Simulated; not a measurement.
The parent structure is Li in the bcc (W type) structure (space group Im-3m, No. 229; a = 3.435 Å; relaxed with 0.1 eV smearing). Axes: x, y, z lie along the cube axes.

All numbers come from PBE (PAW, no spin-orbit coupling).

For the base:

* **Pressure**: 0.0 GPa

Now apply this change: tensile biaxial strain of 1.50 % in the plane normal to [001], as in epitaxy on a mismatched substrate; the out-of-plane cell vector and the atoms relax.

Question: Estimate the effect on the out-of-plane strain and pressure.

Answer: The out-of-plane strain amounts to -2.49 %; the pressure (mean of the normal stresses, compression positive) is nearly the same (0.0 GPa against -0.1 GPa).

No phonon test of stability was made.
